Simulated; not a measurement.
## MgO, pressure series

The reference is MgO (space group P6_3/mmc, No. 194; a = 3.494 Å, c = 4.194 Å; a cell from a computed database, its experimental status unchecked).

Cell and atoms are relaxed at each pressure.

Computed with PBEsol (PAW; 420 eV plane waves; no spin-orbit coupling).

```tsv
case	band gap	width of the top valence band	hole mass	density
base	3.27 eV	1.28 eV	0.39 mₑ along c, 2.0 mₑ across (at Γ)	3.02 g/cm³
pressure −2 GPa	___	1.26 eV	0.38 mₑ along c, 2.0 mₑ across (at Γ)	2.97 g/cm³
pressure −1 GPa	3.24 eV	1.27 eV	0.38 mₑ along c, 2.0 mₑ across (at Γ)	3.00 g/cm³
pressure 0.3 GPa	3.29 eV	1.29 eV	0.39 mₑ along c, 2.2 mₑ across (at Γ)	3.03 g/cm³
pressure 0.7 GPa	3.30 eV	1.29 eV	0.39 mₑ along c, 2.0 mₑ across (at Γ)	3.03 g/cm³
pressure 1.5 GPa	___	1.30 eV	0.39 mₑ along c, 2.0 mₑ across (at Γ)	3.05 g/cm³
pressure 3 GPa	3.38 eV	1.32 eV	0.39 mₑ along c, 2.0 mₑ across (at Γ)	3.09 g/cm³
pressure 5 GPa	3.45 eV	1.35 eV	0.39 mₑ along c, 2.0 mₑ across (at Γ)	3.13 g/cm³
pressure 7.5 GPa	3.53 eV	1.37 eV	0.40 mₑ along c, 2.0 mₑ across (at Γ)	3.18 g/cm³
pressure 10 GPa	3.61 eV	1.40 eV	0.40 mₑ along c, 1.9 mₑ across (at Γ)	3.23 g/cm³
```

Task: Complete the table.

Result: 
- pressure −2 GPa, band gap: 3.20 eV
- pressure 1.5 GPa, band gap: 3.33 eV

Load acts through the strain it causes; cell and atoms are relaxed under it. Masses are band curvatures over ±0.01 Å⁻¹ around the edge. The jump to 2.2 mₑ across c at 0.3 GPa is numerical scatter, not an effect of pressure, and the small changes of that mass elsewhere show no reliable trend. Stability against distortions was not tested. Competing high-pressure phases were not computed. This is not the structure that MgO has at room temperature and ambient pressure.
